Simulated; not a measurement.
Given:

Host crystal: corundum, with a band gap (PBE, scalar-relativistic without spin-orbit coupling).

End structure of CO on the 1x1 (0001) surface of corundum (cut with top plane Al), one in a 1x1 cell, started at the site 'hollow Al-O-O-O over O at depth 2.3 Å #2':

```
CELL_PARAMETERS angstrom
      4.80875     0.00000     0.00000
     -2.40438     4.16450     0.00000
      0.00000     0.00000    27.50000
ATOMIC_POSITIONS crystal
  Al 0.66667 0.33333 0.37743
  O  0.65631 0.68187 0.38078
  O  0.31813 0.97443 0.38078
  O  0.02557 0.34369 0.38078
  Al 0.00000 0.00000 0.41229
  Al 0.33333 0.66667 0.42276
  O  0.31288 0.31024 0.45957
  O  0.99736 0.68712 0.45957
  O  0.68976 0.00264 0.45957
  Al 0.66667 0.33335 0.49221
  Al 0.99998 0.00000 0.50786
  O  0.97674 0.33206 0.54032
  O  0.66765 0.64481 0.54031
  O  0.35548 0.02306 0.54026
  Al 0.33341 0.66718 0.57665
  Al 0.66606 0.33247 0.58693
  O  0.64036 0.99038 0.61963
  O  0.34783 0.35799 0.61910
  O  0.00897 0.65148 0.61909
  Al 0.99834 0.99984 0.62792
  C  0.08377 0.00465 0.70599
  O  0.17431 0.00928 0.74421
```

Set-up: 22 atoms, 6.7 Å thick at the start under the adsorbate (thin: gaps and levels are the slab's own); mesh 6x6x1; 0.01 eV smearing; dipole correction on; single point; no symmetry held, on the structure that PBE left; no spin, no spin-orbit, no U, no dispersion correction. At the end it is bonded to Al. In PBE it is, or lies within 0.03 eV of, the lowest of the starts that converged; the order may differ at this level.

A negative adsorption energy means that the adsorbate is more stable on the surface than in its reference.

**Question.** Predict the adsorption energy against CO(g) at the same level from r2SCAN, at the PBE geometry.

**Answer.** -0.51 eV

**Question.** Estimate the highest filled level below the top vacuum level that r2SCAN, at the PBE geometry returns for this input.

**Answer.** 5.00 eV

**Question.** Predict the change of the step from the bottom to the top vacuum level, against the clean slab from r2SCAN, at the PBE geometry.

**Answer.** -1.94 eV

**Question.** What is the computed gap of the slab on its k-mesh (r2SCAN, at the PBE geometry)?

**Answer.** 2.72 eV
